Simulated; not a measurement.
We look at the formation energy of TiC (CsCl type, Pm-3m) from the elements. Reaction: C (graphite) + Ti (hcp) → TiC (CsCl type). The sign is products less reactants. The value is per atom of the solid.

TiC (CsCl type, Pm-3m), 2 atoms in the cell; this is a structure built by hand that this text hasn't matched to a measured one; spin state with PBE: run without spin, k-point mesh 12×12×12 on the run's own vectors.
```
TiC
1.0
    2.67908     0.00000     0.00000
    0.00000     2.67908     0.00000
    0.00000     0.00000     2.67908
Ti C
1 1
Cartesian
  0.00000   0.00000   0.00000
  1.33954   1.33954   1.33954
```

C (graphite, P6₃/mmc), 4 atoms in the cell, k-point mesh 18×18×6 on the run's own vectors. Conventional cell: a = 2.4650 Å, b = 2.4650 Å, c = 6.7419 Å, α = 90.00°, β = 90.00°, γ = 120.00°.

Ti (hcp, P6₃/mmc), 2 atoms in the cell; spin state with PBE: run without spin, k-point mesh 24×24×14 on the run's own vectors. Conventional cell: a = 2.887 Å, b = 2.887 Å, c = 4.577 Å, α = 90.00°, β = 90.00°, γ = 120.00°.

Computed with an electronic-structure code (plane waves, PAW), the program's default PAW set, cutoff 420 eV, 500 eV for r2SCAN. The structures are at rest with PBE+D3(BJ); other levels are single points on them. Neutral cells; Fermi-Dirac smearing of at most 0.10 eV in the solids, energies taken to zero width. The lattices are those relaxed with PBE+D3(BJ), so at other levels the solids can be strained, which adds to the spread. A dispersion term (D3(BJ), or D4 for r2SCAN) was computed beside these levels and is taken off wherever the name lacks it. No zero-point or thermal terms.

Estimate the value that PBE returns for this input.

0.34 eV/atom, for C (graphite) + Ti (hcp) → TiC (CsCl type).

List the value at the remaining levels and say how far they part.


| Level | value (eV/atom) | less PBE |
|---|---|---|
| PBE+D3(BJ) | 0.27 | -0.07 |
| r2SCAN+D4 | 0.27 | -0.07 |

The levels shown span 0.07 eV/atom, from PBE+D3(BJ) (0.27) to PBE (0.34).

The program is a quantum-chemistry and plane-wave code.
